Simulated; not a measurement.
The reference is CdS in the zinc blende structure (space group F-43m, No. 216; a = 5.8248 Å). Axes: x, y, z lie along the cube axes.

Structures relaxed with DFT with PBEsol, PAW potentials and a 420 eV plane-wave cutoff, no SOC, earlier PAW set.

Base:

Simulated powder pattern, Mo Kα, λ = 0.71073 Å (kinematic, ideal powder, no thermal factors, no anomalous dispersion; the 8 strongest lines at most, above 2 %, up to 2θ = 40°):

```csv
2θ (°),I/Imax (%),hkl
12.13,100,(111)
14.02,24,(200)
19.87,62,(220)
23.35,51,(311)
28.25,11,(400)
30.84,21,(331)
34.78,22,(422)
36.96,16,(511)
```

Perturbation: biaxial strain −2.75 %, plane normal [110], relaxed out of plane (Cartesian); in-plane vectors clamped, the third vector and the atoms free.

Question: Predict the new powder pattern.

Answer: 
Simulated powder pattern, Mo Kα, λ = 0.71073 Å (kinematic, ideal powder, no thermal factors, no anomalous dispersion; the 8 strongest lines at most, above 2 %, up to 2θ = 40°):

| 2θ (°) | d (Å) | I/Imax (%) | hkl |
|---|---|---|---|
| 12.02 | 3.394 | 100 | (111) |
| 12.48 | 3.270 | 100 | (1 1 -1) |
| 14.02 | 2.912 | 33 | (200) |
| 19.30 | 2.120 | 23 | (202) |
| 20.16 | 2.030 | 80 | (220) |
| 20.44 | 2.003 | 19 | (2 0 -2) |
| 23.05 | 1.779 | 38 | (311) |
| 23.78 | 1.725 | 50 | (131) |

The indices refer to the base's conventional cell; one index is shown for lines that coincide. The space group is now Imm2 (No. 44).

No phonon test of stability was made.
